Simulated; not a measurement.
Smallest direct gap on the k points sampled of PbS (Cmcm, No. 63, 4 atoms in the cell; start mp-1018115; not the rock-salt phase that PbS takes at ambient conditions) at several levels of theory

No measured value is used here.

```csv
level (code),value (eV),cell (Å³/atom)
LDA,0.90,24.25
PBEsol,0.97,25.14
r²SCAN,1.56,26.69
r²SCAN+rVV10,1.46,25.80
```

At these levels the smallest gap is indirect and lower: LDA 0.86, r²SCAN 1.37, r²SCAN+rVV10 1.33 eV. PBEsol's gap was read on the 8×8×8 mesh only, where it is direct; k points between those of the mesh may give a lower, indirect one. LDA's values include such points: on the mesh alone its smallest gap is 0.93 eV, so the step from LDA to PBEsol is partly one of sampling. Computed values are for a static lattice. Levels without +SOC have no spin–orbit coupling; where heavier elements are present it shifts gaps, mostly down, and can invert bands.  Each level is taken at its own relaxed cell. Cutoffs differ between the levels. The program's density-functional and Hartree–Fock values are scalar-relativistic unless marked +SOC, with PAW data made under PBE.

A start named mp-… is a Materials Project structure, which need not be a measured phase.

The program is an electronic-structure code.
